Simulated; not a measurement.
Consider a 12-atom supercell of MgH$_{2}$ in the rutile structure (space group P4_2/mnm, No. 136) at its relaxed geometry.

```
MgH2
1.0
    4.47624     0.00000    -3.00794
    0.00000     4.47624    -3.00794
    0.00000     4.47624     3.00794
Mg H
4 8
Direct
  0.00000   0.00000   0.00000
  0.00000   0.50000   0.50000
  0.50000   0.75000   0.75000
  0.50000   0.25000   0.25000
  0.30449   0.00000   0.30449
  0.30449   0.50000   0.80449
  0.80449   0.44551   0.75000
  0.80449   0.94551   0.25000
  0.19551   0.05449   0.75000
  0.19551   0.55449   0.25000
  0.69551   0.00000   0.69551
  0.69551   0.50000   0.19551
```

Level of theory: plane-wave PAW DFT at the PBEsol level (unnamed code 420 eV), spin-orbit coupling left out.

For the base:

| Property | Value |
|---|---|
| Pressure | 0.0 GPa |

One thing is altered: a neutral Mg interstitial (started at fractional coordinates 0.000, 0.083, 0.417 of this cell, 1.70 Å from the nearest host atom), atoms relaxed at fixed cell, starting from a slightly rattled geometry.

Task: What does the calculation give for the largest displacement of a host atom from its site in the perfect cell, final site of the added atom and pressure after the change?

Result: The largest displacement of a host atom from its site in the perfect cell amounts to 0.70 Å; the final site of the added atom is 6 H at 1.91–1.99 Å; the pressure goes from zero to 7.9 GPa.

In so small a cell the defect repeats every few ångströms: this is an ordered compound, not a dilute defect. The mesh was chosen for an insulator and is coarse for the gapless case. Seeded moments were not kept for Mg interstitial (started 1.70 Å from the nearest host atom). The defect cell is spin-polarised and ends with 0.0 μB.
